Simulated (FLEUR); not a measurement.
A self-consistent single point of Y₂CN₂O₂ (P-3m1, 7 atoms in the cell) with FLEUR.

Level of theory: PBEsol, all-electron FLAPW (FLEUR), scalar-relativistic valence.

The change in words: lattice scaled by 0.98. Reference geometry:
```
CELL_PARAMETERS angstrom
      3.66940     0.00000     0.00000
     -1.83470     3.17779     0.00000
      0.00000     0.00000     8.10351
ATOMIC_POSITIONS crystal
  Y  0.33333 0.66667 0.67752
  Y  0.66667 0.33333 0.32248
  C  0.00000 0.00000 0.00000
  N  0.00000 0.00000 0.15015
  N  0.00000 0.00000 0.84985
  O  0.33333 0.66667 0.39666
  O  0.66667 0.33333 0.60334
```

Reference input (self-consistent single point, DFT, PBEsol, all-electron FLAPW (FLEUR), scalar-relativistic valence): Kmax = 4.7 1/bohr; GmaxXC = 18.8 1/bohr; xcFunctional = PBEs; jspins = 1; l_soc = F; mode = hist; fermiSmearingEnergy = 0.0001 Htr; mesh (inpgen div1-3) = 7 7 3; inpgen gamma flag = false; Gmax = 18.8 1/bohr; numbands = 0; maxIterBroyd = 99. This run's input differs from it in these lines:

```diff
@@ -3,6 +3,6 @@
 &input film=f /
-1.0000000000 -0.0000000042 0.0000000000
--0.4999999964 0.8660254059 0.0000000000
-0.0000000000 0.0000000000 2.2084028096
-6.9341573882
+1.0000000000 0.0000000005 0.0000000000
+-0.5000000004 0.8660254036 0.0000000000
+0.0000000000 0.0000000000 2.2084029287
+6.7954740280
 1.0 1.0 1.0
@@ -49,5 +49,5 @@
          <bravaisMatrix>
-            <row-1>    6.9341573882000000    -0.0000000291234610     0.0000000000000000</row-1>
-            <row-2>   -3.4670786691370332     6.0051564666903889     0.0000000000000000</row-2>
-            <row-3>    0.0000000000000000     0.0000000000000000    15.3134126583094776</row-3>
+            <row-1>    6.7954740280000001     0.0000000033977370     0.0000000000000000</row-1>
+            <row-2>   -3.3977370167181897     5.8850531377520179     0.0000000000000000</row-2>
+            <row-3>    0.0000000000000000     0.0000000000000000    15.0071447453399855</row-3>
          </bravaisMatrix>
```

Output, abridged:

```
 Iteration:     1   Distance:      25.48616717 me/bohr^3
 Iteration:     2   Distance:      22.20118089 me/bohr^3
 Iteration:     3   Distance:      10.05401900 me/bohr^3
 Iteration:     4   Distance:       9.29614698 me/bohr^3
 Iteration:     5   Distance:       3.91597720 me/bohr^3
   [... 11 lines left out ...]
 Iteration:    17   Distance:       0.00023471 me/bohr^3
 Iteration:    18   Distance:       0.00001988 me/bohr^3
 Iteration:    19   Distance:       0.00002027 me/bohr^3
 Iteration:    20   Distance:       0.00000347 me/bohr^3
 Reset of history
 Run finished successfully
 Stop message:
   Structural relaxation: new displacements generated

[file out, last iteration]
             iter=     21
[...]
          total density-effective poten   -1.1410258858E+04
          total charge density-energy d   -2.5093734260E+02
 Updated energy parameters for spin:           1
[...]
 fermi energy and band-weighting factors:

[...]
FERMIE:
          first approx. to ef    (T=0)  :   0.307354 htr   (energy of the highest occ. eigenvalue)
          number of occ. states  (T=0)  :        480
          first approx. to seigv (T=0)  :  -7.247944 htr
          sum of weights of occ. states :  24.000000
          sum of semicore charge        :   0.000000 e
FERHIS:  Fermi-Energy by histogram:
          bandgap                     :   0.144372 htr
   [... lines left out ...]
          charge neutrality (T=0)     :   0.000000    (zero if the highest occ. eigenvalue is "entirely" occupied)
 Direct bandgap for spin            1 :   0.14437179171864062       Htr
 ---->    free energy=                     -7064.9023826984 htr
   [... lines left out ...]
 TOTAL FORCE FOR ATOM TYPE=  2  X=  0.000   Y=  0.000   Z=  0.000
                       FX_TOT= 0.000000 FY_TOT= 0.000000 FZ_TOT= 0.000000
 TOTAL FORCE FOR ATOM TYPE=  3  X=  0.000   Y=  0.000   Z=  2.253
                       FX_TOT= 0.000000 FY_TOT= 0.000000 FZ_TOT= 0.069162
 TOTAL FORCE FOR ATOM TYPE=  4  X=  3.398   Y= -1.962   Z=  5.953
                       FX_TOT= 0.000000 FY_TOT= 0.000000 FZ_TOT= 0.001734
```

The run converged in 20 iterations. FLEUR gives forces in its relaxation mode, with a further iteration, so its stop message speaks of a relaxation. Against the reference run the free energy rises by 44.9 meV/atom, the largest force goes from 1.675 to 3.556 eV/Å and the gap on the mesh goes from 3.876 to 3.929 eV.

The starting cell comes from a database of computed structures (which also holds hypothetical and non-ambient phases and stackings), without a prior relaxation at this level. Its lattice was rescaled by a random factor within 2.5 % of one. For this run, on top of that: lattice scaled by 0.98. Values depend on the basis (sphere radii, cutoffs, local orbitals), which need not be converged. Forces in this geometry exceed 1 eV/Å.

Cost on one core of a shared machine: roughly 4 min.
